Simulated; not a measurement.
Take AlN in the zinc blende structure (space group F-43m, No. 216) as the base.

```xyz
2
Lattice="0.0000 2.2016 2.2016 2.2016 0.0000 2.2016 2.2016 2.2016 0.0000" Properties=species:S:1:pos:R:3 pbc="T T T"
Al     0.0000     0.0000     0.0000
N      1.1008     1.1008     1.1008
```

Cartesian axes are those of the cell as printed.

The values are results of plane-wave PAW DFT at the PBE level (unnamed code 420 eV), without spin-orbit coupling, not measurements.

Perturbation: biaxial strain −1.25 %, plane normal [111], relaxed out of plane (Cartesian); in-plane vectors clamped, the third vector and the atoms free.

**Question.** What does the calculation give for the out-of-plane strain after the change?

**Answer.** The out-of-plane strain amounts to +0.44 %.

Whether these cells are dynamically stable was not tested. This is not the structure that AlN has at room temperature and ambient pressure.
